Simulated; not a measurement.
## Smallest direct gap on the k points sampled of fluorite HgF₂ at several levels of theory

No measured value is used here.

```json
[
 {"level (code)": "LDA+SOC", "value (eV)": "0.27"},
 {"level (code)": "PBEsol+SOC", "value (eV)": "0.38"},
 {"level (code)": "r²SCAN+SOC", "value (eV)": "1.07"},
 {"level (code)": "r²SCANh", "value (eV)": "2.49"},
 {"level (code)": "Hartree–Fock", "value (eV)": "12.76"}
]
```

Computed values are for a static lattice. Levels without +SOC have no spin–orbit coupling; where heavier elements are present it shifts gaps, mostly down, and can invert bands.  Values are at the measured cell. Cutoffs and k meshes differ between the levels. The program's density-functional and Hartree–Fock values are scalar-relativistic unless marked +SOC, with PAW data made under PBE.

The program is an electronic-structure code.
